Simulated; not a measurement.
Starting structure for a constructed model of the (100) surface of bcc Fe, ferromagnetic, a pseudomorphic layer of Hf in the host's stacking (bottom of the slab: a bare face, its two planes held).

```yaml
crystal:
  lattice:
    - [2.83070, 0.00000, 0.00000]
    - [0.00000, 2.83070, 0.00000]
    - [0.00000, 0.00000, 26.00000]
  atoms:
    - { symbol: Fe, position: [0.50000, 0.50000, 0.31614] }
    - { symbol: Fe, position: [0.00000, 0.00000, 0.37058] }
    - { symbol: Fe, position: [0.50000, 0.50000, 0.42501] }
    - { symbol: Fe, position: [0.00000, 0.00000, 0.47945] }
    - { symbol: Fe, position: [0.50000, 0.50000, 0.53389] }
    - { symbol: Fe, position: [0.00000, 0.00000, 0.58832] }
    - { symbol: Hf, position: [0.50000, 0.50000, 0.68386] }
```

Computed with PBE (plane waves to 420 eV, PAW).

Set-up: 7 atoms, 9.6 Å thick at the start (thin: gaps and levels are the slab's own); mesh 13x13x1; 0.1 eV smearing; dipole correction on; 2 atoms held, the rest relaxed; start symmetry kept, larger cells not searched; spin-polarised, no spin-orbit, no U. Held atoms (counted from 1): 1, 2.

Problem. Which atoms move most when this structure relaxes, how far, and what energy is gained?

Solution. the energy falls by 0.72 eV as the Hf layer sinks towards the Fe below it. The run ends with a moment of 13.9 μB a cell. It is one candidate, not shown to be the stable structure of the face. Moves over a fifth of the largest (Å, atoms counted from 1):

| atom | Δx | Δy | Δz |
|---|---|---|---|
| Hf7 | 0.00 | 0.00 | -0.68 |

Path of the relaxation:

```tsv
step	E − E_final (eV)	largest force component on the free atoms (eV/Å)
1	0.721	1.470
2	0.315	1.241
3	0.074	0.534
4	0.010	0.224
5	0.000	0.037
6	0.000	0.020
7	0.000	0.001
```
